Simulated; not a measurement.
**Short convergence ladders for Hf (Fm-3m, 1 atom in the cell)**

```
Hf
1.0
    0.00000     2.24644     2.24644
    2.24644     0.00000     2.24644
    2.24644     2.24644     0.00000
Hf
1
Direct
  0.00000   0.00000   0.00000
```

Base method: LDA (PW92), default PAW files made with PBE (plane waves).

Base settings: basis.ecutwfc = 420 eV; kpoints.mp_grid.grid = 13 13 13; hamiltonian.xc = lda; hamiltonian.pseudopotentials = {kind: paw} (the program's default PAW files); scf.occupations.method = fermi_dirac; scf.occupations.width = 0.1 eV.

The count of work is k-points × plane waves × bands × iterations; it is no time. 

**The width of Fermi-Dirac smearing**

In this ladder: kpoints.mp_grid.grid = 21 21 21.

Narrow widths need finer meshes than wide ones, so the last steps can hold mesh noise.

Only quantities that move along the ladder and can be compared are tabulated; pressure and forces are left out, as mesh noise rules them at narrow widths.

```tsv
scf.occupations.width	free energy less the last step's (meV/atom)	energy extrapolated to zero width less the last step's (meV/atom)
1 eV	-1953.57	-212.63
0.5 eV	-549.31	-41.88
0.3 eV	-207.55	-11.57
0.2 eV	-92.21	-3.18
0.1 eV	-18.86	0.08
0.05 eV	0.00	0.00
```

Widest scf.occupations.width that holds the free energy within 5 meV/atom: not settled: the last two steps still differ by 19 meV/atom, over half the tolerance, so the ladder does not show it.

Widest scf.occupations.width that holds the energy extrapolated to zero width within 1 meV/atom of the last step, with all finer ones: 0.1 eV; the step before is off by 3.2 meV/atom.

The extrapolation to zero width removes most of the smearing's effect on the energy.

**The width of Methfessel-Paxton smearing**

In this ladder: kpoints.mp_grid.grid = 21 21 21; scf.occupations.method = methfessel_paxton.

Narrow widths need finer meshes than wide ones, so the last steps can hold mesh noise.

Only quantities that move along the ladder and can be compared are tabulated; pressure and forces are left out, as mesh noise rules them at narrow widths.

```tsv
scf.occupations.width	free energy less the last step's (meV/atom)
1 eV	-22.22
0.5 eV	-2.22
0.3 eV	0.27
0.2 eV	0.38
0.1 eV	0.07
0.05 eV	0.00
```

Widest scf.occupations.width that holds the free energy within 2 meV/atom of the last step, with all finer ones: 0.3 eV; the step before is off by 2.2 meV/atom.

**The mesh under tetrahedron occupations**

In this ladder: scf.occupations.method = tetrahedron; scf.occupations.width = default.

Only quantities that move along the ladder and can be compared are tabulated.

| kpoints.mp_grid.grid | free energy less the last step's (meV/atom) | pressure (GPa) | count of work / last |
|---|---|---|---|
| 5 5 5 | -31.95 | -9.25 | 0.015 |
| 7 7 7 | -4.35 | -8.93 | 0.029 |
| 8 8 8 | 4.86 | -8.56 | 0.043 |
| 10 10 10 | -0.25 | -8.68 | 0.069 |
| 12 12 12 | -0.92 | -8.79 | 0.11 |
| 15 15 15 | -0.59 | -8.83 | 0.18 |
| 19 19 19 | -0.33 | -8.85 | 0.32 |
| 24 24 24 | 0.18 | -8.86 | 0.61 |
| 29 29 29 | 0.00 | -8.87 | 1.0 |

State of the pressure at the end of the ladder: still drifting one way, by 0.02 GPa over the last two steps, so the last step is no safe reference.

Coarsest kpoints.mp_grid.grid that holds the free energy within 0.5 meV/atom of the last step, with all finer ones: 19 19 19, at 0.32 of the last step's count of work; the step before is off by 0.59 meV/atom.

On the base run: the starting cell comes from a database of computed structures (which also holds hypothetical and non-ambient phases and stackings), without a prior relaxation at this level. Its lattice was rescaled by up to half a per cent. In the base run, with a pressure of about -9 GPa the cell is away from its equilibrium volume at this level. The program's pressure includes its estimate of the finite-basis (Pulay) stress.

Left out of this page: 4 runs of the series outside the window shown, repeating another row's setting, or not comparable.

Keys are those of the program.
